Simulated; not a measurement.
The slab is Si(111) 1x1 surface, 6 top atoms, 3 bilayers, bottom bilayer H-capped and fixed, every top atom capped by H; cell 11.5 x 6.6 Å; two neighbouring H replaced by OH; about 7 Å thick over the host's atoms, 18 atoms held. Method: PBE-D3(BJ) (plane waves to 420 eV, PAW). Sampling: 1x2x1 k points. The slab states were run without spin polarisation. No spin-orbit coupling. No Hubbard U. A thicker slab, a larger cell or a denser mesh can move such energies by a tenth of an eV or more. Energies are static: no zero-point or thermal part. Each state was relaxed from one prepared geometry.

End state of this step: the surface fragment of WF6 exchanges a second ligand with a neighbouring O-H group. Atoms near the product:

```
atom     x (Å)  y (Å)   z (Å)
------  ------  -----  ------
Si(1)    2.012  3.364   9.450
Si(3)    0.002  4.447   8.872
H(14)    0.021  6.746  11.067
Si(31)  -1.929  3.322   9.597
H(45)   -1.954  3.289  11.093
O(48)    2.548  3.406  11.058
H(49)    0.841  3.825  13.060
W(a0)    3.857  3.330  12.401
F(a2)    0.063  4.059  12.570
F(a3)    2.401  3.384  13.656
F(a4)    5.098  3.196  13.795
F(a5)    3.734  1.468  12.500
F(a6)    3.927  5.182  12.644
```

Problem. What energy does it take to move HF into the gas, one a cell, with the surface relaxed behind it, and what are its closest contacts before it leaves?

Solution. 0.38 eV. Its closest contacts to the rest of the cell: H(49)...F(a3) 1.73 Å, F(a2)...H(45) 2.62 Å, H(49)...O(48) 2.66 Å.
